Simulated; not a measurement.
# Rh: response to strain

Take Rh in the fcc (Cu type) structure (space group Fm-3m, No. 225; relaxed with 0.1 eV smearing) as the base.

```yaml
crystal:
  lattice:
    - [0.00000, 1.91600, 1.91600]
    - [1.91600, 0.00000, 1.91600]
    - [1.91600, 1.91600, 0.00000]
  atoms:
    - { symbol: Rh, position: [0.00000, 0.00000, 0.00000] }
```

Cartesian axes are those of the cell as printed.

Strains are applied to the cell and any free atomic positions relax.

Calculations: PBE, PAW, 420 eV (no SOC).

Candidates:
(a) tensor shear ε_xy = +1.43 %
(b) tensor shear ε_xy = +0.57 %
(c) tensor shear ε_xy = +1.14 %
(d) tensor shear ε_xy = +0.86 %
(e) tensor shear ε_xy = +2.00 %

Notes on the quantities. energy relative to the base: free energy F.

### Question
Order them by energy relative to the base, lowest first.

### Answer
(b) tensor shear ε_xy = +0.57 % (+1.0 meV/atom), (d) tensor shear ε_xy = +0.86 % (+2.4 meV/atom), (c) tensor shear ε_xy = +1.14 % (+4.1 meV/atom), (a) tensor shear ε_xy = +1.43 % (+6.5 meV/atom), (e) tensor shear ε_xy = +2.00 % (+13 meV/atom)

No phonon test of stability was made. The final runs are not spin-polarised.
